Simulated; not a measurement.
# ZnCu2SnS4: response to strain

Base system: ZnCu2SnS4 (space group I-4, No. 82; a = 5.468 Å, c = 10.935 Å). Axes: x, y, z lie along a, b, c of the conventional cell.

Strains are applied to the cell and any free atomic positions relax.

Method: PBE, no spin-orbit coupling, earlier PAW set.

Notes on the quantities. energy relative to the base: free energy F; pressure: mean of the normal stresses, compression positive.

```csv
variant,band gap,energy relative to the base,pressure,shortest interatomic distance
base,zero,0 meV/atom,0.0 GPa,2.317 Å
isotropic strain −5.50 %,___,+147 meV/atom,17.4 GPa,2.181 Å
isotropic strain +0.71 %,zero,___,-1.4 GPa,2.335 Å
isotropic strain +4.84 %,zero,+76 meV/atom,-6.8 GPa,2.440 Å
tensor shear ε_xz = +0.15 %,zero,0.0 meV/atom,0.0 GPa,2.317 Å
```

Problem. Complete the table.

Solution. 
- isotropic strain −5.50 %, band gap: 0.53 eV
- isotropic strain +0.71 %, energy relative to the base: +1.9 meV/atom

No phonon test of stability was made. All final runs are without spin polarisation. Gaps under 0.05 eV, about the width of the smearing, are given as zero. A zero or small gap of ZnCu2SnS4 can be the functional's error rather than a property of the material.
